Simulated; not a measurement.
Input:

```
HgSe
1.0
    0.08957     3.12438     3.12438
    3.12438     0.08957     3.12438
    3.12438     3.12438     0.08957
Hg Se
1 1
Direct
  0.99670   0.99670   0.99670
  0.75330   0.75330   0.75330
```

Calculation: PBEsol, rigid bands (plane waves, PAW, scalar-relativistic). Condition of this run: uniaxial stress along [111] of -2 GPa (compression positive) (the target of the relaxation). Cell: cell and atoms relaxed with PBEsol, then loaded as said.

Is this a good metal at this level?

No. No gap is resolved, and few carriers conduct, as in a semimetal or a zero-gap semiconductor. N(E_F) = 0.024 states/eV a cell at 300 K and the Drude plasma energy along each Cartesian axis is about 0.26 eV (12×12×12 k-mesh), far under that of a simple or noble metal.

Spin-orbit coupling is left out; it can open or close a small gap.
